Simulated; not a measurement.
Take Pd in the fcc (Cu type) structure (space group Fm-3m, No. 225; a = 3.945 Å; relaxed with 0.1 eV smearing) as the base. Axes: x, y, z lie along the cube axes.

All numbers come from PBE (PAW, without spin-orbit coupling).

Before the change:

```
Quantity                         Value
-----------------------------  -------
Shortest interatomic distance  2.790 Å
```

One thing is altered: biaxial strain +3.51 %, plane normal [110], relaxed out of plane (Cartesian); in-plane vectors clamped, the third vector and the atoms free.

Task: What does the calculation give for the shortest interatomic distance after the change?

Result: The shortest interatomic distance shrinks by 0.0764 Å to 2.713 Å.

Task: Predict the new in-plane stress.

Result: The mean in-plane stress (compression positive) is -8.3 GPa.

A biaxial case was relaxed in a doubled cell and then solved in the primitive one. Whether these cells are dynamically stable was not tested. All final runs are without spin polarisation. Pd lies near a magnetic instability that expansion can trigger; it was not tested.
